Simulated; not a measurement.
The reference is TaN in the rock salt structure (space group Fm-3m, No. 225; a = 4.4170 Å). Axes: x, y, z lie along the cube axes.

The values are results of PBE (PAW; 420 eV plane waves; scalar-relativistic without spin-orbit coupling), not measurements.

Strains are applied to the cell and any free atomic positions relax; under biaxial strain the out-of-plane vector relaxes too.

One change was made to it. Results:

```csv
quantity,base,after
"pressure (mean of the normal stresses, compression positive)",0.0 GPa,4.2 GPa
energy relative to the base (free energy F),0 meV/atom,+3.2 meV/atom
shortest interatomic distance,2.209 Å,2.192 Å
```

**Question.** Name the change that was made.
A) isotropic strain +0.31 %
B) isotropic strain −0.56 %
C) biaxial strain −0.76 %, plane normal [001], relaxed out of plane

**Answer.** C, biaxial strain −0.76 %, plane normal [001], relaxed out of plane. For comparison, the pressure in the other runs: isotropic strain +0.31 % gives -3.0 GPa; isotropic strain −0.56 % gives 5.8 GPa.

Without a gap, meshes like the base's 18×18×18 leave anisotropic stresses uncertain by several tenths of a GPa, and small strain energies with them. No phonon test of stability was made. The final runs are not spin-polarised. This is not the structure that TaN has at room temperature and ambient pressure.
